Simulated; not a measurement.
As on the N site in zinc-blende BN: one set of geometries, relaxed with PBE, evaluated (PAW, plane waves to 420 eV, 500 eV under r2SCAN) with PBE, r2SCAN.

Set-up: 64-site cell; 2×2×2 shifted k-points; start: the N site; charged states image-corrected; not converged in cell size; flagged in the runs: a doubtful potential alignment.

```
quantity                                                                      PBE  r2SCAN
---------------------------------------------------------------------------  ----  ------
host gap (eV)                                                                4.46     ___
ε(+1/0) above the VBM (eV)                                                   0.30     ___
largest moment on one atom at charge +1 (μB)                                 0.08     ___
neutral formation energy against rhombohedral As, N2 molecule in a box (eV)  9.69     ___
```

Question: Given the lower rungs, what does r2SCAN give?

Answer: 
- host gap (eV), r2SCAN: 4.99
- ε(+1/0) above the VBM (eV), r2SCAN: 0.35
- largest moment on one atom at charge +1 (μB), r2SCAN: 0.08
- neutral formation energy against rhombohedral As, N2 molecule in a box (eV), r2SCAN: 9.86

The program is a code for electronic structure.
